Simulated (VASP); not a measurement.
# CsBr: energy against strain

CsBr (CsCl type, Pm-3m, 42.200 Å³/atom and stress up to 0.06 GPa in the relaxed cell, cube axes along x, y and z) under a strain ε along a cube axis (axis z), the other axes held. PBE in VASP (plane waves, PAW), 480 eV, 8×8×8 Γ-centred mesh, Gaussian smearing 0.05 eV; ions are relaxed, or left where forces stay under 0.02 eV/Å, within the symmetry of each cell. Against the start cell, which lies near the measured one, the relaxed cell differs by 6.9 % in volume; the values below rest on it.

Here s stands for strain and y for E less E0.

```csv
strain (%),E less E0 (meV/atom)
-1.50,1.11
-1.00,0.55
-0.50,0.19
0.00,0.00
0.50,0.00
1.00,0.17
1.50,0.51
3.00,?
```

Q: Using a parabola, estimate the missing y at s = 3.00 from the other rows, showing the fit.

A: Least squares gives y = 0.003 - 0.1964·s + 0.3586·s². Residuals (row less fit): 0.006, -0.008, -0.001, -0.003, 0.006, 0.005, -0.005; standard error 0.007 (degrees of freedom: 4). Twice the quadratic coefficient over the volume, 2 × 0.3586 meV × 10⁴ × 0.1602 / 42.200 Å³, is the elastic constant C11 = 27.2 ± 0.2 GPa (± standard error of the fit, which holds the terms cut off). At the withheld row, y = 0.003 - 0.1964 × 3.0 + 0.3586 × 3.0² = 2.641 meV/atom. The calculation gives 2.52 meV/atom, 0.121 meV/atom below the prediction (4.8 % of the range of y in the table). The row lies outside the fitted rows, so this is an extrapolation. From the scatter of the fitted rows alone, a prediction at this place has a standard error of 0.026 meV/atom, so the miss is 4.7 times that.

A polynomial of degree 3 through the 12 other runs of the series gives 2.51 there, so most of the miss is curvature that the fit leaves out. Rows are the converged runs of the series near zero and its far end, less any whose ions stayed unrelaxed beside relaxed ones; series whose fitted rows scatter by over a few per cent of the range, as at a crossing or softening among them, aren't shown in this form. Most that stay on the fit to the last digits aren't either.
